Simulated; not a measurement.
Base system: RbOH (space group P2_1/m, No. 11; a = 4.147 Å, b = 4.119 Å, c = 5.959 Å, α = γ = 90.00°, β = 104.44°; a cell from a computed database, its experimental status unchecked).

Perturbation: cell and atoms relaxed at a pressure of 0.9 GPa.

Levels (PAW): PBEsol (420 eV, no spin-orbit coupling); PBEsol+SOC (420 eV, spin-orbit coupling included).

The geometry is relaxed with PBEsol.

| Quantity | Result |
|---|---|
| PBEsol lowest conduction level above the VBM at special points | Γ 3.33 eV; B 5.03 eV; C₂ 5.34 eV; Y₂ 5.84 eV |
| PBEsol gap character | indirect, B → Γ |
| PBEsol width of the top valence band | 0.67 eV |

### Question
What does PBEsol+SOC give at this geometry for the lowest conduction level above the VBM at special points, gap character and width of the top valence band?

### Answer
The lowest conduction level above the VBM at special points changes from Γ 3.33 eV; B 5.03 eV; C₂ 5.34 eV; Y₂ 5.84 eV to Γ 3.33 eV; B 5.02 eV; C₂ 5.34 eV; Y₂ 5.83 eV; the gap character is still indirect, B → Γ; the width of the top valence band remains 0.67 eV.

Single points use the geometry relaxed with PBEsol. Differences between runs with and without spin-orbit coupling are approximate. Load acts through the strain it causes; cell and atoms are relaxed under it. Stability against distortions was not tested.
